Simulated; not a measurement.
Data:

```xyz
2
Lattice="-0.0498 3.0519 3.0519 3.0519 -0.0498 3.0519 3.0519 3.0519 -0.0498" Properties=species:S:1:pos:R:3 pbc="T T T"
Al     0.0077     0.0077     0.0077
Sb     4.5328     4.5328     4.5328
```

The numbers are results of r2SCAN with spin-orbit coupling, rigid bands (plane waves, PAW), not measurements. Condition of this run: uniaxial stress along [111] of 2 GPa (compression positive) (the target of the relaxation). Geometry: cell and atoms relaxed with r2SCAN, then loaded as said.

Question: What conductivity effective mass (n e² τ/σ, with σ averaged over directions) do dilute electrons have at 300 K?

Answer: 0.35 mₑ. The mass is anisotropic: heavier along [111] than across it.

Question: Predict the same direction-averaged mass for dilute holes at 300 K.

Answer: 0.28 mₑ. Here the order is reversed: holes are lighter along [111] than across it.

Question: And the band gap?

Answer: 1.17 eV at this level; semilocal functionals usually fall short of the measured gap.

Rigid bands, one relaxation time for all states, no polarons.
